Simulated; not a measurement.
Migration barriers: Al vacancy in ZrAl3 (Pm-3m), neutral cell

Defect migration in ZrAl3 (Pm-3m): Al vacancy, neutral cell. Calculation: PBE, PAW (plane waves to 420 eV).

Settings: 32 host sites, the relaxed PBE lattice, a 2×2×2 k-point mesh shifted by half a step, smearing 0.10 eV, spin-restricted, no image-charge correction. No zero-point or tunnelling terms. The host's phase is taken as given; its stability against other phases was not computed. Forms of the defect that were not tried may lie lower.

Barriers: single points on a 4×4×4 k-point mesh shifted by half a step at the bands' geometries (they differ from the bands' own by up to 0.23 eV, and are uncertain by about as much).

```json
[
 {"Route": "one Al atom jumps into the vacancy from a nearby Al site", "Start site over the lowest site run (eV)": "0.00", "Hop (Å)": "2.76", "Forward barrier (eV)": "0.89", "Backward barrier (eV)": "0.89", "Neighbours at the start": "2 Al at 2.84, 2 Al at 2.90, 2 Al at 2.93, Al at 2.97; 2 Zr at 2.87, 2 Zr at 2.94 Å", "Neighbours at the saddle": "2 Al at 2.55, 2 Al at 2.86; 2 Zr at 2.76 Å", "Saddle order": "not checked, on a symmetry element", "Forward, on the band's own sampling (eV)": "0.82"},
 {"Route": "one Zr neighbour of the other sublattice jumps into the vacancy and becomes an antisite", "Start site over the lowest site run (eV)": "0.00", "Hop (Å)": "2.71", "Forward barrier (eV)": "2.15", "Backward barrier (eV)": "0.95", "Neighbours at the start": "4 Al at 2.87, 5 Al at 2.89, 2 Al at 2.90 Å", "Neighbours at the saddle": "4 Al at 2.69, 2 Al at 3.18; 2 Zr at 3.27 Å", "Saddle order": "not checked, on a symmetry element", "Forward, on the band's own sampling (eV)": "1.92"}
]
```

Paths come from nudged elastic bands with a climbing image. Of the routes that converged and passed our checks, the lowest saddle point lies 0.89 eV above the lowest of the sites run (one Al atom jumps into the vacancy from a nearby Al site); other sites, such as split forms, and other routes may lie lower. A band can be held on a symmetry element, so unchecked saddle points there may be too high.

The whole set of runs took about 0.7 core-hours (a rough figure).
